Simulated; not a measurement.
Pressure series in AgI

Start from AgI in the rock salt structure (space group Fm-3m, No. 225; a model cell, its experimental status unchecked).

```
AgI
1.0
    0.00000     2.99248     2.99248
    2.99248     0.00000     2.99248
    2.99248     2.99248     0.00000
I Ag
1 1
Direct
  0.00000   0.00000   0.00000
  0.50000   0.50000   0.50000
```

Cell and atoms are relaxed at each pressure.

Method: PBEsol (PAW, no spin-orbit coupling).

```json
[
 {"pressure (GPa)": "-2", "volume per atom (Å³/atom)": "28.140"},
 {"pressure (GPa)": "0", "volume per atom (Å³/atom)": "26.797"},
 {"pressure (GPa)": "0.9", "volume per atom (Å³/atom)": "26.318"},
 {"pressure (GPa)": "2.1", "volume per atom (Å³/atom)": "25.740"},
 {"pressure (GPa)": "4.5", "volume per atom (Å³/atom)": "24.790"},
 {"pressure (GPa)": "9", "volume per atom (Å³/atom)": "?"},
 {"pressure (GPa)": "15", "volume per atom (Å³/atom)": "22.127"},
 {"pressure (GPa)": "22.5", "volume per atom (Å³/atom)": "20.918"},
 {"pressure (GPa)": "30", "volume per atom (Å³/atom)": "19.988"}
]
```

**Question.** Fit the third-order Birch–Murnaghan form P(V) = (3B₀/2)[(V₀/V)^(7/3) − (V₀/V)^(5/3)]·[1 + (3/4)(B₀′ − 4)((V₀/V)^(2/3) − 1)] (squares taken in P) to the rows shown and predict the withheld row.

**Answer.** Least squares on the printed values gives V₀ = 26.801 Å³/atom, B₀ = 47.1 GPa, B₀′ = 5.3; this predicts 23.439 Å³/atom, and the run gives 23.434 Å³/atom, 0.005 lower.

The mesh was chosen for an insulator and is coarse for the gapless case. Load acts through the strain it causes; cell and atoms are relaxed under it. No phonon test of stability was made. Competing high-pressure phases were not computed. The final runs are not spin-polarised. This is not the structure that AgI has at room temperature and ambient pressure.
